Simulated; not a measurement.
**Worked sum: surface energy of the MgH2(110) slab, the mean of its two faces**

Subject: the surface energy of the MgH2(110) slab, the mean of its two faces. Reaction: 18 MgH2 (rutile) → cell A.

A: a slab of MgH2 (rutile, P4₂/mnm) cut along (110), 54 atoms, rectangular cell of 9.04 × 6.39 Å (57.7 Å²), symmetry Pmmm, 9.0 Å thick under 16 Å of vacuum, in-plane vectors held at the crystal's; planes from bottom to top: (H3 | Mg6H6 | H3) × 3; all atoms within 0.5 Å of the crystal's sites, so no reconstruction; spin state with PBE: run without spin.

Setting: static, neutral cells (PAW) whose structures rest at the PBE level. The program runs with its default PAW set. Other levels take these structures. The lattices are those relaxed with PBE, so at other levels the solids can be strained, which adds to the spread. Larger cells are relaxed from a start prepared with the learned potential CHGNet, on a coarser mesh till forces fall under 0.03 eV/Å, which some starts already meet. A dispersion term (D3(BJ), or D4 for r2SCAN) was computed beside these levels and is taken off wherever the name lacks it.

Total energies of the cells in eV, at zero smearing width. They compare only within one column; the weights balance every element.

| cell | atoms | weight | r2SCAN | PBE+D3(BJ) |
|---|---|---|---|---|
| A: MgH2(110) slab | 54 | +1 | -35259.41946 | -35211.74769 |
| MgH2 (rutile) | 18 | −3 | -11754.55002 | -11738.97761 |

r2SCAN: (-35259.41946) − 3 × (-11754.55002) = 4.2306 eV; dividing by 2 × 57.733 Å² and converting at 16.022 J/m² per eV/Å² gives 0.59 J/m².

PBE+D3(BJ): (-35211.74769) − 3 × (-11738.97761) = 5.1852 eV; dividing by 2 × 57.733 Å² and converting at 16.022 J/m² per eV/Å² gives 0.72 J/m².
